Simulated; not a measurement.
Step 2 of the relaxation of W vacancy + N interstitial in bcc W, charge 0: positions (Å) and forces (eV/Å). The numbers are results of PBE, PAW (plane waves to 420 eV), not measurements. 4×4×4 shifted k-points, no spin polarisation. The relaxation began from host sites. No random moves were made, so the site's symmetry is held. Other starts of this defect can end lower.

```
54
Lattice="9.5529 0.0000 0.0000 0.0000 9.5529 0.0000 0.0000 0.0000 9.5529" Properties=species:S:1:pos:R:3:forces:R:3 pbc="T T T"
W      1.5036     1.5346     1.5346    0.3649   -0.2679   -0.2679
W     -0.0589     0.0000     3.2187    0.5921    0.0000   -0.4297
W      1.6007     1.6034     4.7765   -0.0977   -0.2078    0.0000
W     -0.0589     0.0000     6.3342    0.5921    0.0000    0.4297
W      1.5036     1.5346     8.0183    0.3649   -0.2679    0.2679
W     -0.0589     3.2187     0.0000    0.5921   -0.4297    0.0000
W      1.6007     4.7765     1.6034   -0.0977    0.0000   -0.2078
W     -0.0056     3.1723     3.1723    0.1098    0.1731    0.1731
W      1.5749     4.7765     4.7765    0.0863    0.0000    0.0000
W     -0.0056     3.1723     6.3807    0.1098    0.1731   -0.1731
W      1.6007     4.7765     7.9495   -0.0977    0.0000    0.2078
W     -0.0589     6.3342     0.0000    0.5921    0.4297    0.0000
W      1.5036     8.0183     1.5346    0.3649    0.2679   -0.2679
W     -0.0056     6.3807     3.1723    0.1098   -0.1731    0.1731
W      1.6007     7.9495     4.7765   -0.0977    0.2078    0.0000
W     -0.0056     6.3807     6.3807    0.1098   -0.1731   -0.1731
W      1.5036     8.0183     8.0183    0.3649    0.2679    0.2679
W      3.3792     0.0000     0.0000    0.1746    0.0000    0.0000
W      4.7825     1.6077     1.6077   -0.0117   -0.0988   -0.0988
W      3.1793     0.0000     3.1750   -0.1895    0.0000    0.0401
W      4.7846     1.5848     4.7765   -0.0678    0.0779    0.0000
W      3.1793     0.0000     6.3779   -0.1895    0.0000   -0.0401
W      4.7825     1.6077     7.9452   -0.0117   -0.0988    0.0988
W      3.1793     3.1750     0.0000   -0.1895    0.0401    0.0000
W      4.7846     4.7765     1.5848   -0.0678    0.0000    0.0779
W      3.1758     3.1783     3.1783    0.0478    0.0286    0.0286
W      4.7800     4.7765     4.7765   -0.0783    0.0000    0.0000
W      3.1758     3.1783     6.3746    0.0478    0.0286   -0.0286
W      4.7846     4.7765     7.9681   -0.0678    0.0000   -0.0779
W      3.1793     6.3779     0.0000   -0.1895   -0.0401    0.0000
W      4.7825     7.9452     1.6077   -0.0117    0.0988   -0.0988
W      3.1758     6.3746     3.1783    0.0478   -0.0286    0.0286
W      4.7846     7.9681     4.7765   -0.0678   -0.0779    0.0000
W      3.1758     6.3746     6.3746    0.0478   -0.0286   -0.0286
W      4.7825     7.9452     7.9452   -0.0117    0.0988    0.0988
W      6.4237     0.0000     0.0000    0.3715    0.0000    0.0000
W      7.9916     1.5767     1.5767   -0.4940    0.1141    0.1141
W      6.3767     0.0000     3.1715   -0.1724    0.0000    0.1418
W      7.9574     1.6009     4.7765   -0.0499   -0.0140    0.0000
W      6.3767     0.0000     6.3814   -0.1724    0.0000   -0.1418
W      7.9916     1.5767     7.9762   -0.4940    0.1141   -0.1141
W      6.3767     3.1715     0.0000   -0.1724    0.1418    0.0000
W      7.9574     4.7765     1.6009   -0.0499    0.0000   -0.0140
W      6.3795     3.1767     3.1767   -0.1221    0.1686    0.1686
W      7.9687     4.7765     4.7765   -0.1725    0.0000    0.0000
W      6.3795     3.1767     6.3762   -0.1221    0.1686   -0.1686
W      7.9574     4.7765     7.9520   -0.0499    0.0000    0.0140
W      6.3767     6.3814     0.0000   -0.1724   -0.1418    0.0000
W      7.9916     7.9762     1.5767   -0.4940   -0.1141    0.1141
W      6.3795     6.3762     3.1767   -0.1221   -0.1686    0.1686
W      7.9574     7.9520     4.7765   -0.0499    0.0140    0.0000
W      6.3795     6.3762     6.3762   -0.1221   -0.1686   -0.1686
W      7.9916     7.9762     7.9762   -0.4940   -0.1141   -0.1141
N      1.3395     0.0000     0.0000   -0.0190    0.0000    0.0000
```

The cell's energy here lies 0.16 eV above the relaxed end, reached after 6 steps.
